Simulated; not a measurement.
The reference is LiBr in the rock salt structure (space group Fm-3m, No. 225; a = 5.5111 Å). Axes: x, y, z lie along the cube axes.

(Cell as relaxed with PBE.)

Levels (PAW): PBE (420 eV, no SOC); PBEsol (420 eV, no SOC).

Each level relaxes its own structure.

```tsv
base	PBE	PBEsol
volume per atom	20.92 Å³	19.81 Å³
lattice parameter a	5.511 Å	5.411 Å
band gap	4.91 eV	4.98 eV
```

Now apply this change: a free-standing slab of 7 layers (14 atoms, 2 a layer) is cut normal to the z axis, with 15 Å of vacuum and the in-plane cell held at bulk.

```tsv
quantity	PBE	PBEsol
shift of the gap caused by the change	-0.05 eV	…
gap character	indirect, Γ–X (43 % along) → Γ	…
band gap	4.86 eV	…
excess energy per area of both faces (slab less bulk energy over the cell's area: twice a surface energy)	0.19 J/m²	…
smallest direct gap	4.88 eV	…
```

Q: What does PBEsol give?

A: 
- shift of the gap caused by the change, PBEsol: -0.06 eV
- gap character, PBEsol: indirect, Γ–X (43 % along) → Γ
- band gap, PBEsol: 4.92 eV
- excess energy per area of both faces (slab less bulk energy over the cell's area: twice a surface energy), PBEsol: 0.30 J/m²
- smallest direct gap, PBEsol: 4.93 eV

PBE's band gap lies 0.06 eV below PBEsol's; PBE's excess energy per area of both faces lies 0.103 J/m² below PBEsol's; PBE's smallest direct gap lies 0.057 eV below PBEsol's; the two agree on the gap character. Neither level is exact; PBEsol is the comparison here, not a measurement.

The excess energy carries the mismatch between the slab's and the bulk's meshes. Stability against distortions was not tested. k-point labels follow each cell's own Brillouin zone.
